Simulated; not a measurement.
An input (PBE/PAW, no spin-orbit coupling, earlier PAW set):

Input:
```yaml
crystal:
  lattice:
    - [2.8766025334, 0, 0]
    - [1.4383012667, 2.4912108706, 0]
    - [1.4383012667, -0.8304036235, 2.4265152121]
  atoms:
    - { symbol: Au, position: [0, 0, 0] }
basis: { ecutwfc: 420, ecutrho_ratio: 4, xc_grid: 2, fft_grid_basis: typed }
kpoints: { mp_grid: { grid: [27, 27, 27] } }
hamiltonian:
  xc: pbe
  dispersion: none
  pseudopotentials: { paw: { folder: ./paw }, kind: paw }
scf: { occupations: { method: fermi_dirac, width: 0.1 } }
relax: { f_tol: 0.005, max_steps: 50, cell: { stress_tol: 0.01, fix: [a, b, gamma] } }
output: { forces: true, stress: true }
checkpoint: { write: state.ck, write_every: 1000 }
```

Which symmetry and how many k-points will the program report, and about how many plane waves at Γ?

Space group R-3m (ITA 166) with 12 operations, k-points 1834 of 19683, and 333 plane waves at Γ.

And the final pressure?

2.25 GPa (compression positive).

The cells carry an imposed strain or load. Whether these cells are dynamically stable was not tested. The cell was made from Au in the fcc (Cu type) structure (space group Fm-3m, No. 225) by this change: biaxial strain −2.16 %, plane normal [111], relaxed out of plane.
